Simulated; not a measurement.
Adsorption energy and surface dipole of F on the 1x1 (101) surface of anatase TiO2 (cut with top plane O), one in a 2x1 cell, started at the site 'over Ti at depth 1.4 Å', worked from the runs' numbers; total energies count from the potentials' own zero.

Host crystal: anatase TiO2, with a band gap (PBE, scalar-relativistic without spin-orbit coupling).

Computed with PBE (plane waves to 420 eV, PAW).

Set-up: 37 atoms, 9.4 Å thick at the start under the adsorbate (thin: gaps and levels are the slab's own); mesh 3x4x1; 0.01 eV smearing; dipole correction on; 14 atoms held, the rest relaxed; no symmetry held; spin-polarised, ending with about 1.0 μB a cell, a value that depends on the mesh; orders that need a larger cell were not tried, no spin-orbit, no U, no dispersion correction. With F on it, the slab shows no gap over 0.04 eV on its mesh. F left its starting site: it moved 2.5 Å sideways and ended 1.77 Å from the nearest Ti, and the results are for that place. It is one chosen start, not shown to be the lowest state of the adsorbate.

```csv
quantity,value
slab with the adsorbate,-44469.259 eV
"clean slab, same cell and mesh",-43662.869 eV
"reference, ½ F2(g)",-805.593 eV
area of the cell,39.58 Å²
change of the step from the bottom to the top vacuum level,1.163 eV
```

What is the adsorption energy against this reference?

E(slab + adsorbate) − E(slab) − E(reference) = -0.80 eV, so in this state the adsorbate is more stable than in the reference, at a coverage of 2.53 a nm².

What dipole does adsorption add to the slab along the outward normal (Helmholtz relation, ε₀ = 0.005526 e/(V·Å))?

p = −ε₀·A·ΔV = -0.254 e·Å = -1.22 D; its negative end points to the vacuum, which raises the vacuum level.
